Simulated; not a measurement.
# MgB2 (1 1 0) on alpha cristobalite (0 0 1) (film strained to the substrate, started from cuts of the bulks and a machine-learned relaxation; slabs Si21O48 and Mg24B48, which can lie off the formulas)

A periodic stack without vacuum, MgB2 (1 1 0) on alpha cristobalite (0 0 1) (film strained to the substrate, started from cuts of the bulks and a machine-learned relaxation; slabs Si21O48 and Mg24B48, which can lie off the formulas): substrate slab Si21O48, film Mg24B48, surface cells [[-1, 2], [-1, -1]] and [[1, 2], [-2, 0]], film strained by +1.2 and +2.1 %, outermost planes O/O and BMg/BMg as cut, which need not be the usual terminations and can put a slab off its formula.

The start was prepared with a machine-learned potential, and the result is one local minimum, with the in-plane cell held and forces under 0.04 eV/Å; the film can end far from its bulk form.

These are PBE (plane waves to 420 eV, PAW) values and carry that method's errors. Scalar-relativistic, without spin–orbit coupling; the runs are not spin-polarised; PBE gaps are too small against experiment. Its k-point mesh 3×4×1, Fermi–Dirac width 0.05 eV.

| Quantity | Value |
|---|---|
| interface area | 77.5 Å² |
| period | 23.10 Å |
| heights between the nearest atoms of the two slabs at the two interfaces | 0.65 and 0.63 Å |
| Mg–O contacts across the interfaces within 1.22 times the sum of covalent radii | 14, mean 2.04 Å |
| B–O contacts across the interfaces within 1.22 times the sum of covalent radii | 8, mean 1.49 Å |
| Mg–Si contacts across the interfaces within 1.22 times the sum of covalent radii | 4, mean 2.78 Å |

```
CELL_PARAMETERS angstrom
     11.36297    -0.00189     0.27787
     -2.27362     6.81938     0.04348
     -2.43359     2.81856    23.08985
ATOMIC_POSITIONS crystal
  Si 0.22103 0.06347 0.22152
  Si 0.55411 0.70903 0.23838
  Si 0.85797 0.30665 0.22397
  Si 0.54271 0.29937 0.06859
  Si 0.88895 0.89004 0.07545
  Si 0.21666 0.62808 0.07981
  Si 0.40219 0.94050 0.15448
  Si 0.70273 0.56202 0.15712
  Si 0.03866 0.24058 0.14172
  Si 0.39993 0.31704 0.30519
  Si 0.73356 0.95864 0.32655
  Si 0.06591 0.64607 0.28444
  O  0.28563 0.14291 0.28140
  O  0.62481 0.78814 0.29736
  O  0.96711 0.48581 0.24845
  O  0.32969 0.07349 0.17854
  O  0.65506 0.68870 0.19646
  O  0.91186 0.22253 0.17397
  O  0.50182 0.08022 0.10582
  O  0.82756 0.71139 0.12657
  O  0.08717 0.46607 0.10675
  O  0.48482 0.86420 0.20679
  O  0.74117 0.38070 0.19624
  O  0.14442 0.20917 0.19001
  O  0.29274 0.51860 0.05138
  O  0.66125 0.36813 0.02235
  O  0.90887 0.76136 0.02396
  O  0.44917 0.49596 0.25293
  O  0.80602 0.13094 0.27670
  O  0.12740 0.84040 0.23812
  O  0.42147 0.29323 0.02235
  O  0.78864 0.99131 0.04270
  O  0.18575 0.80185 0.02689
  O  0.29652 0.75952 0.12919
  O  0.58794 0.46832 0.11180
  O  0.00642 0.05798 0.10188
  Si 0.25706 0.92019 0.54251
  Si 0.58298 0.58625 0.53114
  Si 0.91008 0.17111 0.53577
  Si 0.57781 0.15814 0.38909
  Si 0.94102 0.76605 0.38717
  Si 0.24530 0.48657 0.37240
  Si 0.39715 0.78705 0.45647
  Si 0.76005 0.43692 0.46923
  Si 0.09668 0.11019 0.45404
  O  0.37844 0.98882 0.58871
  O  0.61445 0.73751 0.58419
  O  0.00935 0.34036 0.56883
  O  0.29782 0.77910 0.50520
  O  0.71236 0.57985 0.50423
  O  0.97247 0.10664 0.48464
  O  0.46827 0.01621 0.43152
  O  0.88663 0.57681 0.43665
  O  0.14409 0.32202 0.41381
  O  0.50387 0.68887 0.48185
  O  0.79234 0.24687 0.50911
  O  0.21165 0.08711 0.49940
  O  0.35059 0.39434 0.35746
  O  0.67179 0.04559 0.37267
  O  0.99367 0.69683 0.33426
  O  0.50625 0.37245 0.55936
  O  0.89106 0.97073 0.58710
  O  0.13866 0.82386 0.58879
  O  0.51446 0.23408 0.32902
  O  0.83225 0.86152 0.36279
  O  0.17492 0.55578 0.31357
  O  0.31422 0.67783 0.40469
  O  0.65377 0.34800 0.42115
  O  0.05753 0.92762 0.41561
  Mg 0.50462 0.35126 0.64034
  Mg 0.01755 0.55218 0.61690
  Mg 0.51440 0.87039 0.62867
  Mg 0.02913 0.13427 0.63903
  B  0.83322 0.28281 0.65324
  B  0.33956 0.51992 0.65238
  B  0.84099 0.83026 0.63867
  B  0.33583 0.00210 0.64587
  B  0.68914 0.19883 0.65181
  B  0.19658 0.44346 0.65478
  B  0.68548 0.71962 0.63977
  B  0.18115 0.91240 0.64537
  Mg 0.77074 0.48426 0.70400
  Mg 0.26804 0.70451 0.71207
  Mg 0.76709 0.96426 0.71039
  Mg 0.26874 0.19745 0.70784
  B  0.09788 0.37821 0.70639
  B  0.60682 0.63268 0.70447
  B  0.09491 0.87555 0.70372
  B  0.59263 0.12272 0.70472
  B  0.93748 0.30116 0.70641
  B  0.44491 0.55146 0.70368
  B  0.93251 0.81021 0.70254
  B  0.43152 0.03992 0.70585
  Mg 0.01995 0.56564 0.77118
  Mg 0.52281 0.80481 0.77192
  Mg 0.02277 0.05381 0.77223
  Mg 0.52458 0.30913 0.77197
  B  0.35810 0.47230 0.77391
  B  0.85645 0.72747 0.77185
  B  0.35322 0.97048 0.77346
  B  0.85396 0.22783 0.77413
  B  0.19340 0.39041 0.77437
  B  0.69040 0.64377 0.77237
  B  0.18614 0.89048 0.77237
  B  0.68995 0.14161 0.77435
  Mg 0.27543 0.65129 0.83898
  Mg 0.77727 0.89791 0.83882
  Mg 0.27717 0.14841 0.83906
  Mg 0.77999 0.41139 0.83991
  B  0.61377 0.57096 0.83870
  B  0.10959 0.82052 0.83874
  B  0.60657 0.06579 0.83672
  B  0.11022 0.32026 0.83683
  B  0.44673 0.48510 0.83757
  B  0.94354 0.73759 0.83918
  B  0.44184 0.98264 0.83714
  B  0.94606 0.24216 0.83699
  Mg 0.53120 0.73156 0.90305
  Mg 0.03281 0.00245 0.90073
  Mg 0.53188 0.24308 0.89896
  Mg 0.02921 0.51228 0.90697
  B  0.86755 0.67532 0.90850
  B  0.35501 0.90555 0.90729
  B  0.86280 0.16483 0.90477
  B  0.36862 0.40842 0.90520
  B  0.70509 0.57894 0.90738
  B  0.19315 0.82542 0.90660
  B  0.70225 0.08150 0.90478
  B  0.20744 0.32903 0.90639
  Mg 0.77030 0.83804 0.97211
  Mg 0.28564 0.07924 0.98234
  Mg 0.78221 0.24406 0.99489
  Mg 0.29546 0.58239 0.97049
  B  0.11467 0.76862 0.97132
  B  0.60326 0.99693 0.95623
  B  0.11083 0.25684 0.95926
  B  0.61883 0.47094 0.96575
  B  0.95913 0.72292 0.97236
  B  0.46030 0.92792 0.95867
  B  0.96681 0.19809 0.95819
  B  0.46415 0.40638 0.96526
```
